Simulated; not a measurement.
## VO2 in the rutile structure (space group P4_2/mnm, No. 136; ferromagnetic)

```
VO2
1.0
    4.54029     0.00000     0.00000
    0.00000     4.54029     0.00000
    0.00000     0.00000     2.83027
V O
2 4
Direct
  0.00000   0.00000   0.00000
  0.50000   0.50000   0.50000
  0.30031   0.30031   0.00000
  0.80031   0.19969   0.50000
  0.19969   0.80031   0.50000
  0.69969   0.69969   0.00000
```

All numbers come from r2SCAN, no spin-orbit coupling. Γ-centred 10×10×16 mesh, Fermi–Dirac width 0.05 eV.

```yaml
volume_per_atom: 9.72 Å³
density: 4.72 g/cm³
band_gap: zero
magnetic_state: ferromagnetic
total_energy: -1352.301 eV/atom (σ→0; compares only within this code and set-up)
```

The magnetic state is the one reached from the starting moments; the real material's order can differ, and small cells can't hold many antiferromagnetic ones. Stability against distortions was not tested. No Hubbard U is applied, and correlation can decide whether such a compound is a metal.
